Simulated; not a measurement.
Point defects in Ir

The reference is an 8-atom supercell of Ir in the fcc (Cu type) structure (space group Fm-3m, No. 225; a = 3.8705 Å) at its relaxed geometry.

One neutral defect a cell, atoms relaxed at fixed cell.

Computed with PBE, PAW, 420 eV (scalar-relativistic without spin-orbit coupling), earlier PAW set.

```json
[
 {"case": "perfect supercell", "pressure": "0.2 GPa", "largest displacement of a host atom from its site in the perfect cell": "–"},
 {"case": "Os on a Ir site, symmetric start", "pressure": "-0.7 GPa", "largest displacement of a host atom from its site in the perfect cell": "0.00 Å"},
 {"case": "Ir interstitial (started 1.94 Å from the nearest host atom)", "pressure": "122.4 GPa", "largest displacement of a host atom from its site in the perfect cell": "0.59 Å"},
 {"case": "H interstitial (started 1.64 Å from the nearest host atom), symmetric start", "pressure": "8.3 GPa", "largest displacement of a host atom from its site in the perfect cell": "0.03 Å"},
 {"case": "H interstitial (started 1.94 Å from the nearest host atom)", "pressure": "8.3 GPa", "largest displacement of a host atom from its site in the perfect cell": "0.03 Å"},
 {"case": "Ir vacancy, symmetric start", "pressure": "-12.6 GPa", "largest displacement of a host atom from its site in the perfect cell": "0.00 Å"}
]
```

The cell is small, so the values are those of an ordered compound at a high defect concentration; dilute-limit values will differ. Defects with a symmetric start kept the site's symmetry and may sit on a saddle; the others started slightly shaken. The final runs are not spin-polarised. An odd electron count without spin: OsIr7 and Ir8H.
